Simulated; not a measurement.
**MgB2: point defects**

The parent structure is a 12-atom supercell of MgB2 (space group P6/mmm, No. 191; a = 3.063 Å, c = 3.500 Å) at its relaxed geometry.

One neutral defect a cell, atoms relaxed at fixed cell.

Calculations: PBEsol, without spin-orbit coupling.

| variant | pressure | largest displacement of a host atom from its site in the perfect cell |
|---|---|---|
| perfect supercell | 0.0 GPa | – |
| H interstitial (started 1.75 Å from the nearest host atom) | 4.5 GPa | 0.13 Å |
| B interstitial (started 1.56 Å from the nearest host atom) | 6.4 GPa | 0.81 Å |
| Be on a B site | [?] | [?] |
| B interstitial (started 1.75 Å from the nearest host atom), symmetric start | 13.1 GPa | 0.01 Å |

Q: Complete the table.

A: 
- Be on a B site, pressure: 7.2 GPa
- Be on a B site, largest displacement of a host atom from its site in the perfect cell: 0.10 Å

In so small a cell the defect repeats every few ångströms: this is an ordered compound, not a dilute defect. Defects with a symmetric start kept the site's symmetry and may sit on a saddle; the others started slightly shaken. All final runs are without spin polarisation.
